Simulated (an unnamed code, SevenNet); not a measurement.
# Enthalpy of formation of C11b WSi2: levels of theory against measurement

Reference value: -0.283 ± 0.02 eV/atom (measured, 298 K, copied from a table, unchecked, no zero-point or thermal correction; as tabulated in Wang et al. (2021), doi:10.1038/s41598-021-94550-5).

Q: What do SevenNet-l3i5, LDA, PBE, PBEsol, PBE-D4, rVV10, r²SCAN, PBE0, Hartree–Fock give, and how far is each from the reference?

A: 
```
level (code)           value (eV/atom)  difference (eV/atom)
---------------------  ---------------  --------------------
SevenNet-l3i5                   -0.360                -0.077
LDA (unnamed code)                    -0.439                -0.156
PBE (unnamed code)                    -0.339                -0.056
PBEsol (unnamed code)                 -0.448                -0.165
PBE-D4 (unnamed code)                 -0.453                -0.170
rVV10 (unnamed code)                  -0.198                +0.085
r²SCAN (unnamed code)                 -0.311                -0.028
PBE0 (unnamed code)                   -0.387                -0.104
Hartree–Fock (unnamed code)            0.156                +0.439
```

Once the reference is moved by up to 0.100 eV/atom (a margin picked here for doubts on the reference and the settings, and for temperature and zero-point motion) and values within 0.010 eV/atom count as equal, the nearest can be r²SCAN (-0.028 eV/atom), PBE (-0.056 eV/atom), SevenNet-l3i5 (-0.077 eV/atom), rVV10 (+0.085 eV/atom) or PBE0 (-0.104 eV/atom). Among them Hartree–Fock (+0.439 eV/atom) misses by most.

The measured value isn't corrected to a static lattice, so vibrations enter the comparison.  Density-functional levels without +SOC have no spin–orbit coupling, which shifts binding energies of heavy elements. PBE0, Hartree–Fock: the run has no spin polarisation, so it can have missed a magnetic state. Each level is taken at its own relaxed cell. Cutoffs and k meshes differ between the levels. The unnamed code's density-functional and Hartree–Fock values are scalar-relativistic unless marked +SOC, with PAW data made under PBE.

Machine-learned potentials (SevenNet-l3i5) are trained on DFT data: a solid inside that data is no test of them.

Differences are worked out from the printed values.

The unnamed code is a first-principles code.
